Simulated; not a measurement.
**A computed series for GaAs: alloy series**

Take GaAs in the zinc blende structure (space group F-43m, No. 216; a = 5.7456 Å) as the base.

The other end (x = 1) is InAs in the zinc blende structure (space group F-43m, No. 216): 29.60 Å³/atom, gap zero.

In replaces a fraction x of Ga; each row is one arrangement (x, atoms in the cell, starting space group or random), fully relaxed.

Computed with PBE, PAW, 420 eV (no spin-orbit coupling).

Candidates:
(a) x(In) = 0.5, 8 atoms, Pmn2_1
(b) x(In) = 0.25, 8 atoms, Pmm2
(c) x(In) = 0.333, 6 atoms, I-4m2

For the base:

```
Property            Value
---------------  --------
Volume per atom  23.71 Å³
```

Problem. Order them by volume per atom, highest first.

Solution. (a) x(In) = 0.5, 8 atoms, Pmn2_1 (26.53 Å³), (c) x(In) = 0.333, 6 atoms, I-4m2 (25.60 Å³), (b) x(In) = 0.25, 8 atoms, Pmm2 (25.11 Å³)

These are small ordered cells, not random alloys; other orderings at the same x differ. Stability against distortions was not tested. The final runs are not spin-polarised. Gaps under 0.05 eV, about the width of the smearing, are given as zero. The zero or small gap of InGaAs2, GaAs, InAs and InGa3As4 can change with the level of theory.
